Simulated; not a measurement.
Structures of equal composition on the (111) surface of fcc Pt: a pseudomorphic layer of Pd in the host's stacking; a pseudomorphic layer of Pd in the other hollow. The slabs share one bottom face, and each structure is named by its start. These are constructed structures in small cells; real faces may alloy, dewet or reconstruct in larger ones, and not all known structures of the face are among them. Slabs of six Pt layers under one layer of Pd, Fermi-Dirac smearing of 0.1 eV. Bottom of the slabs: a bare face, its two planes held. Relaxed from the named starts with such symmetry as they have, on meshes of like density; energies extrapolated to zero smearing; no spin-orbit coupling, no U. Spin-polarised runs, if any, are marked in brackets, and their order is one that fits the cell; the others ran without spin.

The numbers are results of PBE (plane waves to 420 eV, PAW), not measurements.

Question: Rank these by energy per 1x1 cell (lowest first), as PBE gives it.

Answer: a pseudomorphic layer of Pd in the host's stacking (0.000 eV), a pseudomorphic layer of Pd in the other hollow (0.046 eV)
